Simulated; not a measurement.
Consider CdO in the rock salt structure (space group Fm-3m, No. 225; a = 4.690 Å).

It is then changed as follows: full substitution Cd → Fe, then cell and atoms are relaxed.

Levels (PAW): PBEsol (420 eV, no spin-orbit coupling); r2SCAN (500 eV, no spin-orbit coupling).

The geometry is relaxed with PBEsol.

```
Item                                Value
--------------------------  -------------
PBEsol magnetic state       ferromagnetic
PBEsol largest site moment        3.42 μB
PBEsol pressure                   0.0 GPa
```

With r2SCAN at the same geometry, the magnetic state stays ferromagnetic; the largest site moment goes up by 0.09 μB to 3.51 μB; the pressure goes from zero to 2.8 GPa.

Single points use the geometry relaxed with PBEsol. Their cutoffs differ, which shifts pressures a little. No phonon test of stability was made. No Hubbard U is applied and the magnetic state is the run's own (FeO ferromagnetic); small cells can't hold the antiferromagnetic order that many such compounds have, so gaps and moments can be off. Spin-polarised in the final run: PBEsol FeO and r2SCAN FeO; the other runs are not. In its common phase, real FeO is an antiferromagnetic insulator at low temperature.
